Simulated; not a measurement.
The (111)B surface of zinc-blende InP, P-terminated, 2x2 with 3 OH on 4 top atoms (bottom of the slab: 3 H on 4 bottom sites)

Computed with r2SCAN, at the PBE geometry (plane waves to 500 eV, PAW).

Set-up: 41 atoms, 15.3 Å thick at the start with caps and adatoms; mesh 3x3x1; 0.025 eV smearing; dipole correction on; single point; no symmetry held, on the structure that PBE left; no spin, no spin-orbit, no U. It is one candidate, not shown to be the stable structure of the face.

```
Quantity                                                                Value
-----------------------------------------------  ----------------------------
gap of the slab on its k-mesh                                         1.03 eV
highest filled level below the top vacuum level                       4.72 eV
cost                                             very roughly 10 core-minutes
```
